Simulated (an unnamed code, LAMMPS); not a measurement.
Σ61 (001) twist, annealed from start 1, in Si (diamond structure)

Cell 30.21 × 30.21 × 29.96 Å, Si1320, 1320 atoms. Prepared with modified Tersoff potential of Kumagai et al. (Si.tersoff.mod) run with LAMMPS: 40 ps at 1250 K, cooling over 40 ps and minimisation with the cell free along the normal, at the potential's lattice parameter; then scaled to the PBE one. 

All values below come from PBE, support functions at accuracy medium on the grid of 420 eV (PAW; the unnamed code).

Basis: localised support functions (accuracy medium) on a full density matrix. k-points: zone centre alone; occupations: Fermi-Dirac, 0.020 eV; spin polarisation not allowed. No spin-orbit coupling.

Geometry partly relaxed: the largest remaining force component is 0.364 eV/Å.

- energy over the perfect crystal(s), per atom = 0.114 eV/atom
- boundary energy (mean of two; the reference samples k-space alike but not identically) = 1.32 J/m²
- electronic character of the cell = no gap resolved at this smearing
- coordination (neighbours within 2.814 Å) = 1.1 % 3-fold, 96.1 % 4-fold, 2.7 % 5-fold, 0.1 % 6-fold
- Si-Si bonds, mean ± spread = 2.384 ± 0.057 Å
- bond angles, mean ± spread = 109.1° ± 9.3°
- pressure = -0.46 GPa
- cost of the final run = roughly 4 core-hours, 16 SCF iterations, 26 GiB
